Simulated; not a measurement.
# A computed series for BN: response to strain

Take BN in the h-BN type structure (space group P6_3/mmc, No. 194; a = 2.5006 Å, c = 6.5258 Å; layered, stacked along the Cartesian z axis) as the base. Axes: x lies along a and z along c of the hexagonal cell.

Strains are applied to the cell and any free atomic positions relax; under stress the whole cell relaxes.

Calculations: r2SCAN+rVV10 (plane waves to 500 eV, PAW, spin-orbit coupling left out).

Notes on the quantities. pressure: mean of the normal stresses, compression positive. Gaps: band edges were sought on a 15 × 15 × 5 mesh and along each cell's own standard path, so gap differences of a few hundredths of an eV, and the lower direct gap under shear, may partly reflect which k-points were sampled.

```tsv
case	smallest direct gap	band gap	gap character	shortest interatomic distance	pressure
base	5.18 eV	4.74 eV	–	1.444 Å	0.00 GPa
uniaxial strain ε_xx = −0.88 %	5.20 eV	4.72 eV	indirect, k = (0.400, 0.267, 0) in the run's primitive reciprocal basis → Y	1.436 Å	3.40 GPa
uniaxial strain ε_yy = −0.84 %	5.19 eV	4.73 eV	indirect, k = (0.267, 1/3, 0) in the run's primitive reciprocal basis → S	1.434 Å	3.24 GPa
uniaxial stress, 8 GPa compression along x	5.19 eV	[?]	indirect, k = (0.400, 0.267, 0) in the run's primitive reciprocal basis → Y	1.436 Å	–
tensor shear ε_yz = +1.84 %	5.09 eV	4.72 eV	indirect, D → Y₂	1.444 Å	-0.05 GPa
```

Some entries are withheld; estimate them.


- uniaxial stress, 8 GPa compression along x, band gap: 4.71 eV

Beyond what the load breaks, stability against distortions was not tested. Labels are those of the standard path for the cell's own space group.

The program is an electronic-structure code.
